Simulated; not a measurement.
The parent structure is Co in the hcp (Mg type) structure (space group P6_3/mmc, No. 194; ferromagnetic; relaxed with 0.1 eV smearing).

```
CELL_PARAMETERS angstrom
      2.45626     0.00000     0.00000
     -1.22813     2.12718     0.00000
      0.00000     0.00000     3.97213
ATOMIC_POSITIONS crystal
  Co 0.66667 0.33333 0.25000
  Co 0.33333 0.66667 0.75000
```

Cartesian axes are those of the cell as printed.

Level of theory: PBEsol (PAW, no SOC).

For the base:

| Property | Result |
|---|---|
| Magnetic state | ferromagnetic |
| Largest site moment | 1.63 μB |

Now apply this change: the cell is compressed by 0.65 % along y with no lateral relaxation, atoms relaxed at fixed cell.

Estimate the effect on the magnetic state, stress, energy relative to the base and largest site moment.

The magnetic state stays ferromagnetic; the stress (xx, yy, zz, yz, xz, xy; compression positive) amounts to (1.3, 2.7, 0.8, 0.0, 0.0, 0.0) GPa; the energy grows by 0.6 meV/atom; the largest site moment hardly moves (1.63 μB against 1.62 μB).

The magnetic state is the one reached from the starting moments; the real material's order can differ, and small cells can't hold many antiferromagnetic ones. The cells carry an imposed strain or load. Whether these cells are dynamically stable was not tested. The base started in P-3m1 and relaxed to P6_3/mmc at this level.
